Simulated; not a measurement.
Monolayer GaSe under -4 % biaxial strain

All values below come from PBE (plane waves to 420 eV, PAW).

Slab: 4 atoms; k 12x12x1, smearing 0.025 eV, dipole-corrected; all atoms relaxed; symmetry of the start imposed; no spin, no spin-orbit, no U.

The gap of the slab on its k-mesh comes out as 2.42 eV, the highest filled level below the top vacuum level comes out as 5.87 eV and the energy released by relaxation is 0.042 eV. The cost is about 18 core-seconds (a rough figure).
